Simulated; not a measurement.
The reference is SnO in the litharge type structure (space group P4/nmm, No. 129; a = 3.836 Å, c = 4.757 Å; layered, stacked along the Cartesian z axis).

Level of theory: PBE-D3(BJ), PAW, 420 eV (no SOC), earlier PAW set.

For the base:

The shortest interatomic distance is 2.241 Å. The band gap is zero.

Modification: a free-standing slab of 4 layers (16 atoms, 4 a layer) is cut normal to the stacking axis, with 15 Å of vacuum and the in-plane cell relaxed.

Q: Predict the new excess energy per area of both faces, shortest interatomic distance, band gap and gap character.

A: The excess energy per area of both faces (slab less bulk energy over the cell's area: twice a surface energy) is 0.6 J/m² (uncertain by up to 0.2 J/m²); the shortest interatomic distance is nearly the same (2.240 Å; base: 2.241 Å); the band gap becomes 0.29 eV (base: zero); the gap character amounts to indirect, M–Γ (90 % along) → M.

Slab and bulk use the same 12 × 12 k-mesh in the plane. No phonon test of stability was made. All final runs are without spin polarisation. The zero or small gap of SnO can change with the level of theory.
